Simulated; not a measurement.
**OH on the 1x1 (001) surface of C54 TiSi2 (cut with top plane 2 Si + Ti), one in a 1x1 cell, started at the site 'hollow Si-Si-Ti #2'**

Host crystal: C54 TiSi2, a metal or without a clear band gap (PBE).

Calculation: PBE (plane waves to 420 eV, PAW).

Slab: 14 atoms, 6.4 Å thick at the start under the adsorbate (thin: gaps and levels are the slab's own); k 8x8x1, smearing 0.1 eV, dipole-corrected; 6 atoms held, the rest relaxed; no symmetry held; no spin, no spin-orbit, no U, no dispersion correction. At the end it is bonded to Ti. In PBE it is, or lies within 0.03 eV of, the lowest of the starts that converged.

```json
{
 "adsorption energy against H2O(g) − ½ H2(g)": "-112 kJ/mol",
 "work_function_of_the_top_face": "3.84 eV",
 "change_of_the_work_function": "0.13 eV",
 "change_of_the_step_from_the_bottom_to_the_top_vacuum_level_against_the_clean_slab": "0.15 eV",
 "energy_released_by_relaxation": "1.32 eV",
 "height of the binding atom over the mean of the host atoms within 0.3 Å of the top one": "3.826 bohr",
 "nearest_host_atoms_of_the_binding_atom": "Ti at 1.84 Å, Si at 3.36 Å, Si at 3.41 Å",
 "largest_move_of_a_host_atom": "0.24 Å",
 "caution": "the clean host was not checked against rearrangement in a larger or rattled cell",
 "note": "in the relaxation the adsorbate left its starting site by 1.6 Å",
 "cost": "very roughly 12 core-minutes"
}
```

A negative adsorption energy means that the adsorbate is more stable on the surface than in its reference.
